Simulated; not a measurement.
Results of dielectric-dependent PBEsol hybrid (PAW) for NaCaF₃ (model structure, started from the cubic perovskite type, Pm-3m, No. 221, 5 atoms in the cell).

Run with plane-wave cutoff 460 eV, 6×6×6 k mesh, Fermi–Dirac smearing 0.01 eV, exact-exchange fraction 0.505 as found, scalar-relativistic PAW data made under PBE.

Cell (relaxed with PBEsol):

```cif
data_CaF3Na
_chemical_formula_sum 'Na1 Ca1 F3'
_space_group_name_H-M_alt 'P 1'
_space_group_IT_number 1
_cell_length_a 4.37183
_cell_length_b 4.37183
_cell_length_c 4.37183
_cell_angle_alpha 90.000
_cell_angle_beta 90.000
_cell_angle_gamma 90.000
loop_
_space_group_symop_operation_xyz
  'x, y, z'
loop_
_atom_site_label
_atom_site_type_symbol
_atom_site_fract_x
_atom_site_fract_y
_atom_site_fract_z
_atom_site_occupancy
Na1 Na 0.00000 0.00000 0.00000 1
Ca1 Ca 0.50000 0.50000 0.50000 1
F1 F 0.00000 0.50000 0.50000 1
F2 F 0.50000 0.50000 0.00000 1
F3 F 0.50000 0.00000 0.50000 1
```

Q: Predict the band gap and smallest direct gap on the k points sampled.

A: 
- band gap = 10.82 eV (on the SCF k mesh) (indirect)
- smallest direct gap on the k points sampled = 11.01 eV

Note: the relaxation could raise the start's symmetry but not lower it, so the cell can be a saddle point; cell and atoms aren't relaxed at this level (pressure -1.1 GPa).

A model structure was made by putting elements into a prototype or built by hand; it is no filed structure, need not be a known phase, and can be a saddle point held by its symmetry.
